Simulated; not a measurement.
# Phonon-limited transport in Ta (Im-3m)

Input:

```yaml
crystal:
  lattice:
    - [-1.60724, 1.60724, 1.60724]
    - [1.60724, -1.60724, 1.60724]
    - [1.60724, 1.60724, -1.60724]
  atoms:
    - { symbol: Ta, position: [0.00000, 0.00000, 0.00000] }
```

Method: PBEsol, DFPT electron-phonon coupling, linearised Boltzmann equation (plane waves, PAW, scalar-relativistic). Condition of this run: hydrostatic pressure 15 GPa (the target of the relaxation). Geometry: relaxed with this functional, without spin-orbit coupling, then loaded as said.

- resistivity at 300 K: 9.9 μΩ·cm
- resistivity at 77 K: 1.63 μΩ·cm
- electron mean free path at 300 K (weighted by the current that each state carries): 4.4 nm
- resistivity times mean free path for one path shared by all states (from the Fermi surface's area): 3.9 ×10⁻¹⁶ Ω·m²
- electron-phonon coupling λ: 0.86
- transport coupling λ_tr: 0.82
- logarithmic mean phonon energy: 13.9 meV
- density of states at the Fermi level: 0.59 states/(eV·spin·cell)
- Drude plasma energy: 9.7 eV
- Hall coefficient at 300 K: 8.3 ×10⁻¹¹ m³/C

A metal at this level (no band gap). Only scattering by harmonic phonons is included (no impurities, grain boundaries, electron-electron scattering or thermal expansion). Spin-orbit coupling is left out, which matters with elements this heavy. The self-energy correction of the phonons between q points moved λ by 3 %. The run warned that the eigensolver left some states short of its tolerance. Halving the electron mesh (36x36x36) moves the resistivity by up to 4 % at 300 K, the mean free path by up to 4 %, the coupling by up to 5 %. Smearing 0.20 eV; phonons on a 6x6x6 q mesh, which this run doesn't test and which matters most at low temperature.
